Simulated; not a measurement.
# TiCo: 3 layers

Take TiCo in the CsCl type structure (space group Pm-3m, No. 221; a = 2.986 Å; ferromagnetic) as the base. Axes: x, y, z lie along the cube axes.

Modification: a free-standing slab of 3 layers (6 atoms, 2 a layer) is cut normal to [110], with 15 Å of vacuum and the in-plane cell held at bulk.

Level of theory: PBE, PAW, cutoff 420 eV, without spin-orbit coupling. Γ-centred 16×11×1 mesh, Fermi–Dirac width 0.05 eV, for the changed cell.

```tsv
quantity	base	changed	shift
layer's space group (with vacuum)	–	Pmmm (No. 47)	–
shortest interatomic distance	2.586 Å	2.405 Å	-0.1804 Å
band gap	zero	zero	–
magnetic state	ferromagnetic	ferromagnetic	–
largest site moment	0.99 μB	0.50 μB	-0.49 μB
excess energy per area of both faces (slab less bulk energy over the cell's area: twice a surface energy) (uncertain by up to 0.08 J/m²)	–	3.8 J/m²	–
change of the spacing d12 from its bulk value of 2.111 Å	–	-4.5 %	–
```

Other magnetic orders, which the real material may have, were not ruled out. Slab and bulk use different k-meshes, which limits the precision of the excess energy. No phonon test of stability was made. Seeded moments were not kept for 3 layers.
